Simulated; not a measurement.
Cell of (SiC)7/(AlN)7 zinc blende (110) superlattice on SiC -1.0% (AlN held in this type, which need not be the stable form), with its geometry taken from a PBE run:

```yaml
crystal:
  lattice:
    - [3.06608, 0.00000, 0.00000]
    - [0.00000, 4.33599, 0.00000]
    - [0.00000, 0.00000, 21.84849]
  atoms:
    - { symbol: Si, position: [0.00000, 0.99114, 0.00078] }
    - { symbol: C, position: [0.50000, 0.23167, 0.00130] }
    - { symbol: Si, position: [0.50000, 0.48078, 0.07145] }
    - { symbol: C, position: [0.00000, 0.73216, 0.07057] }
    - { symbol: Si, position: [0.00000, 0.98161, 0.14223] }
    - { symbol: C, position: [0.50000, 0.23298, 0.14257] }
    - { symbol: Si, position: [0.50000, 0.48097, 0.21346] }
    - { symbol: C, position: [0.00000, 0.73247, 0.21346] }
    - { symbol: Si, position: [0.00000, 0.98161, 0.28470] }
    - { symbol: C, position: [0.50000, 0.23298, 0.28436] }
    - { symbol: Si, position: [0.50000, 0.48078, 0.35548] }
    - { symbol: C, position: [0.00000, 0.73216, 0.35635] }
    - { symbol: Si, position: [0.00000, 0.99114, 0.42614] }
    - { symbol: C, position: [0.50000, 0.23167, 0.42562] }
    - { symbol: Al, position: [0.50000, 0.50649, 0.49739] }
    - { symbol: N, position: [0.00000, 0.76878, 0.49698] }
    - { symbol: Al, position: [0.00000, 0.01725, 0.56959] }
    - { symbol: N, position: [0.50000, 0.26995, 0.57049] }
    - { symbol: Al, position: [0.50000, 0.51676, 0.64179] }
    - { symbol: N, position: [0.00000, 0.77017, 0.64142] }
    - { symbol: Al, position: [0.00000, 0.01689, 0.71346] }
    - { symbol: N, position: [0.50000, 0.27019, 0.71346] }
    - { symbol: Al, position: [0.50000, 0.51676, 0.78514] }
    - { symbol: N, position: [0.00000, 0.77017, 0.78550] }
    - { symbol: Al, position: [0.00000, 0.01725, 0.85734] }
    - { symbol: N, position: [0.50000, 0.26995, 0.85643] }
    - { symbol: Al, position: [0.50000, 0.50649, 0.92953] }
    - { symbol: N, position: [0.00000, 0.76878, 0.92994] }
```

All values below come from r2SCAN (plane waves to 500 eV, PAW). No spin–orbit coupling. Its k-point mesh 8×6×1, Fermi–Dirac width 0.01 eV.

Question: Give the plane-averaged electrostatic potential energy of an electron along the normal (the smooth PAW potential), about its mean over the cell.

Answer: (z (Å), V (eV)): (0.000, -5.78); (0.137, -5.29); (0.410, -1.23); (0.546, 1.21); (0.683, 2.99); (0.956, 2.29); (1.092, 0.10); (1.229, -2.39); (1.502, -5.59); (1.639, -5.39); (1.775, -3.95); (2.048, 0.77); (2.185, 2.74); (2.321, 3.57); (2.595, 1.10); (2.731, -1.36); (2.868, -3.69); (3.141, -5.67); (3.277, -4.72); (3.414, -2.72); (3.687, 2.08); (3.823, 3.47); (3.960, 3.42); (4.233, -0.37); (4.370, -2.84); (4.506, -4.78); (4.779, -5.18); (4.916, -3.52); (5.052, -1.15); (5.326, 3.10); (5.462, 3.61); (5.599, 2.64); (5.872, -1.98); (6.008, -4.19); (6.145, -5.52); (6.418, -4.29); (6.555, -2.12); (6.691, 0.37); (6.964, 3.54); (7.101, 3.14); (7.237, 1.46); (7.510, -3.31); (7.647, -5.06); (7.784, -5.68); (8.057, -3.10); (8.193, -0.67); (8.330, 1.69); (8.603, 3.28); (8.739, 1.87); (8.876, -0.46); (9.149, -4.88); (9.286, -5.78); (9.422, -5.33); (9.695, -1.37); (9.832, 1.06); (9.968, 2.86); (10.241, 3.15); (10.378, 2.05); (10.515, 0.78); (10.788, -0.99); (10.924, -1.04); (11.197, 0.56); (11.334, 1.81); (11.470, 2.95); (11.744, 3.48); (11.880, 2.72); (12.017, 1.51); (12.290, -0.74); (12.426, -1.22); (12.563, -1.07); (12.836, 0.86); (12.973, 2.18); (13.109, 3.24); (13.382, 3.17); (13.519, 2.08); (13.655, 0.78); (13.928, -1.05); (14.065, -1.14); (14.202, -0.60); (14.475, 1.69); (14.611, 2.85); (14.748, 3.51); (15.021, 2.61); (15.157, 1.38); (15.294, 0.13); (15.567, -1.23); (15.704, -1.01); (15.840, -0.21); (16.113, 2.26); (16.250, 3.24); (16.386, 3.57); (16.659, 2.08); (16.796, 0.80); (16.933, -0.33); (17.206, -1.15); (17.342, -0.63); (17.479, 0.40); (17.752, 2.88); (17.888, 3.58); (18.025, 3.45); (18.298, 1.27); (18.435, 0.01); (18.571, -0.90); (18.844, -0.95); (18.981, -0.09); (19.117, 1.12); (19.391, 3.32); (19.527, 3.62); (19.664, 3.21); (19.937, 0.94); (20.073, -0.20); (20.210, -0.93); (20.483, -0.59); (20.620, 0.40); (20.756, 1.66); (21.029, 3.54); (21.166, 3.20); (21.302, 1.71); (21.575, -3.04); (21.712, -4.94)
